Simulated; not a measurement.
Start from PbS (space group Cmcm, No. 63; a = 4.129 Å, b = 11.736 Å, c = 4.260 Å; a cell from a computed database, its experimental status unchecked). Axes: x, y, z lie along a, b, c of the conventional cell.

Computed with r2SCAN+rVV10, without spin-orbit coupling, earlier PAW set.

Base values:

- Gap character: indirect, k = (0.444, -0.444, 3/8) in the run's primitive reciprocal basis → a point near Y
- Width of the top valence band: 2.19 eV

Perturbation: uniaxial stress, 2 GPa compression along z, with the cell and atoms free to relax against it.

**Question.** Predict the new gap character.

**Answer.** The gap character goes from indirect, k = (0.444, -0.444, 3/8) in the run's primitive reciprocal basis → a point near Y to indirect, Σ₀–Γ (27 % along) → a point near Y.

**Question.** What does the calculation give for the width of the top valence band after the change?

**Answer.** The width of the top valence band decreases by 0.03 eV, from 2.19 eV to 2.16 eV.

**Question.** What happens to the strain response?

**Answer.** The strain response (xx, yy, zz) comes out as (+1.77, +0.79, −3.22) %.

With Pb present, leaving out spin-orbit coupling can change the band edges. Stability under load was not tested beyond the relaxation. This is not the structure that PbS has at room temperature and ambient pressure.
